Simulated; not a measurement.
Consider this model of amorphous Si18O26C12H24.

```xyz
80
Lattice="9.8791 -0.0768 0.2802 -0.0768 11.3342 -0.2075 0.2802 -0.2075 10.8070" Properties=species:S:1:pos:R:3 pbc="T T T"
Si     2.9592     4.7972     2.5327
Si     2.6896     0.4374     6.0650
Si     7.5365     5.4723     3.1693
Si     5.4578     5.7821     0.7728
Si     1.8218     6.9561     4.4643
Si     9.9923     4.7189     6.2582
Si     0.5591     9.7038     4.4398
Si     8.3974     5.4365     8.0850
Si     9.9288     0.9022     7.8602
Si     7.8956    10.2582     1.4166
Si     9.8768     4.1494     1.7907
Si     9.9499     3.2674     9.6522
Si     6.0430     8.4852    10.5329
Si     0.6594    11.0355    10.1012
Si     8.2537     0.3619     5.1318
Si     6.8371     1.6206     2.7562
Si     2.2590     3.1469     7.4656
Si     5.6440     3.6380     8.9392
O      9.1834     4.6639     9.4472
O      6.7894     9.1819     0.9182
O      1.6538     4.1868     6.4060
O      1.6286     4.1297     1.9067
O      0.3018    -0.1667     8.6902
O      3.5581    11.1022     6.9847
O      1.2625     8.3716     3.8230
O      2.6438     6.2233     3.2583
O      5.1039     7.2648     0.2521
O      6.7401     8.3325     9.0769
O      4.1559     5.0697     1.4494
O      8.3546     9.7038     2.9036
O      1.6515     1.4868     7.0152
O      6.7312     5.8761     1.8154
O      3.5211     1.3748     5.0665
O      9.1657     0.4303     6.5512
O      9.3077     2.2313     8.5088
O      1.6479    10.6982     5.1541
O      1.6911     3.3930     8.9560
O      9.5299     3.3668     5.3213
O      3.5278     3.7133     3.6555
O      9.1159    10.2761     0.3260
O      8.8277     8.6122     7.0966
O      7.3823     0.4345     1.7224
O      0.5520     6.0819     5.0007
O      2.9704     1.4023     1.3166
C      1.9045     1.5595     0.8567
C      6.9168     4.2356     7.6523
C      8.7177     3.1386     4.2511
C      4.6604     4.0857     4.4413
C      6.5055    11.0850     5.5369
C      9.6401     2.7188     0.5445
C      7.0456     6.6688     4.4956
C      9.0647    10.3915     3.9177
C      9.6506     8.8993     6.3468
C      0.7069     1.5881     0.2931
C      8.6994     4.1834     3.1935
C      8.0453     1.9403     4.1471
H      5.5529     1.1257     3.3282
H      4.9433     9.4625    10.4081
H      8.6061     2.3731     0.7064
H      5.8480    10.7765     4.7152
H      7.3275     3.3142     7.2118
H      7.3211     7.5597     8.8259
H      6.6597    10.2399     6.2237
H      4.4885    10.9183     6.7710
H      4.6400     4.8121     8.8371
H      6.5470     2.8031     1.9014
H      5.9605     6.8175     4.5475
H      1.9383    10.2908    10.1411
H      3.7185     2.9607     7.4148
H      5.5578     4.1801     3.7987
H      4.4907     5.0327     4.9729
H      6.2214     4.6175    10.4971
H      9.6816     5.4389     1.0660
H      2.7690     7.2521     5.5650
H      7.4898     7.6300     4.1840
H      7.4401     6.4119     5.4863
H      3.1990     1.9925     4.3735
H      6.3702     4.7990     6.8784
H      6.1089     0.5865     6.2811
H      4.8613     3.2930     5.1672
```

Method: PBE, scalar-relativistic without spin-orbit coupling (plane waves to 420 eV, PAW).

A CHGNet melt-quench gave the starting glass, which DFT then relaxed. O atoms were pushed apart under 1.9 Å during the dynamics, to hinder bonds among them. The hot cell was widened where its pressure passed 15 GPa and brought back towards the set density. It is the lowest in DFT energy of 2 quenches. It is a model cell: composition and starting density were chosen by hand, and all elements were melted together. No dispersion term was used. Its density started from a set value of 1.50 and ended at 1.50 g/cm³. Cooling (nominally 340 K/ps over its main leg) ran many orders faster than in experiment, which tends to leave more defects and strain. One small periodic cell is one sample of the glass; other quenches scatter about these values. Volume and shape were free in the relaxation.

Bonds are counted up to Si-Si 2.60 Å, Si-O 2.00 Å, Si-C 2.19 Å, Si-H 1.72 Å, O-O 1.58 Å, O-C 1.62 Å, O-H 1.20 Å, C-C 1.78 Å, C-H 1.32 Å, H-H 0.90 Å. Two cations that share two anions don't count as bonded, nor two that share one unless they lie closer than Si-Si 2.38 Å, Si-C 2.00 Å, C-C 1.63 Å.

Task: Give the coordination numbers, mean bond lengths and angles.

Result: 
```yaml
Mean coordination of Si: 3.78 (1 with 2, 2 with 3, 15 with 4)
Mean coordination of O: 1.96 (2 with 1, 23 with 2, 1 with 3)
Mean coordination of C: 3.25 (2 with 2, 5 with 3, 5 with 4)
Mean coordination of H: 1.00 (24 with 1)
Mean Si-O bond: 1.652 Å (spread 0.050 Å, 43 counted)
Mean Si-C bond: 1.867 Å (spread 0.058 Å, 14 counted)
Mean C-H bond: 1.100 Å (spread 0.004 Å, 12 counted)
Mean Si-H bond: 1.495 Å (spread 0.024 Å, 9 counted)
Bond angle at Si: mean 109.3°, spread 5.6°
Bond angle at O: mean 138.0°, spread 14.7°
Bond angle at C: mean 115.1°, spread 12.7°
```

Task: Which atoms depart from the most common coordination of their element? For C, where 3 and 4 are equally common, take 4.

Result: Si3 has 3 (O32 1.63 Å, C55 1.74 Å, C51 1.85 Å); Si8 has 3 (O19 1.75 Å, C46 1.95 Å, Si6 2.53 Å); Si18 has 2 (H65 1.55 Å, C46 1.91 Å); O31 has 3 (Si2 1.76 Å, Si9 1.77 Å, Si17 1.82 Å); O41 has 1 (C53 1.15 Å); O44 has 1 (C45 1.17 Å); C45 has 2 (O44 1.17 Å, C54 1.32 Å); C47 has 3 (O38 1.36 Å, C56 1.38 Å, C55 1.49 Å); C52 has 3 (O30 1.42 Å, Si7 1.76 Å, Si15 1.87 Å); C53 has 2 (O41 1.15 Å, Si7 1.95 Å); C54 has 3 (C45 1.32 Å, C50 1.53 Å, Si14 1.87 Å); C55 has 3 (C47 1.49 Å, Si3 1.74 Å, Si11 1.83 Å); C56 has 3 (C47 1.38 Å, Si16 1.87 Å, Si15 1.87 Å).
